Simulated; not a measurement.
Base system: K$_{3}$P (space group P6_3/mmc, No. 194; a = 5.675 Å, c = 10.034 Å).

Levels (PAW): r2SCAN (500 eV, no spin-orbit coupling); HSE06 (420 eV, no spin-orbit coupling).

Its gap is 0.61 eV with r2SCAN and 0.84 eV with HSE06.

Perturbation: a hydrostatic pressure of 0.9 GPa.

With r2SCAN the gap becomes 0.69 eV.

Task: If the HSE06 correction stayed the same, what would the HSE06 gap be, and what does the HSE06 run give?

Result: A rigid correction of +0.23 eV gives 0.92 eV. The HSE06 run gives 0.94 eV, so the two effects roughly add.

Single points use the geometry relaxed with r2SCAN. HSE06 gaps are upper bounds (no full band path). Load acts through the strain it causes; cell and atoms are relaxed under it. No phonon test of stability was made.
